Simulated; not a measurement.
CdS under load (space group P6_3mc), PBE with spin-orbit coupling, rigid bands run with an electronic-structure code. Condition of this run: hydrostatic pressure of 4.8 GPa (compression positive) (the target of the relaxation). The wurtzite structure is kept here, though real CdS turns to rock salt below this pressure, so these values are for a metastable phase. Band gap 1.37 eV, N_c = 1.51e18 cm⁻³ and N_v = 4.05e19 cm⁻³ at 300 K, conductivity masses along z (a = (4.03, 0.00, 0.00) Å; b = (-2.02, 3.49, 0.00) Å; c = (0.00, 0.00, 6.57) Å) of 0.147 mₑ (electrons) and 1.44 mₑ (holes). Take k_BT = 0.02585 eV.

**Question.** Find the intrinsic carrier density and the intrinsic Fermi level.

**Answer.** n_i = √(N_c N_v) exp(−E_g/2k_BT) = 7.82e18 × exp(−26.50) = 2.4e7 cm⁻³. The level lies (k_BT/2) ln(N_v/N_c) = 43 meV from mid-gap (positive towards the conduction band). Each 0.1 eV added to the gap lowers n_i by a factor of 6.9.

**Question.** A film of it is 8 nm thick, with its normal along the direction named. Estimate the confinement energies in an infinite well.

**Answer.** ħ²π²/(2m t²) = 0.376 eV·nm²/(m/mₑ × t²) gives 40.0 meV for electrons and 4.08 meV for holes, so the gap would widen to about 1.41 eV. Finite barriers and nonparabolic bands lower this, and with several valleys or bands the heaviest mass along the normal sets the lowest level, not this average.

**Question.** What built-in voltage has an abrupt junction with N_A = 1e17 and N_D = 1e17 cm⁻³, all dopants ionised?

**Answer.** V_bi = E_g/e − (k_BT/e) ln(N_c N_v/(N_A N_D)) = 1.37 − 0.02585 × 8.72 = 1.14 V, for the computed gap.

Rigid bands with the computed gap; masses take one relaxation time for all states. Geometry: cell and atoms relaxed with PBEsol.
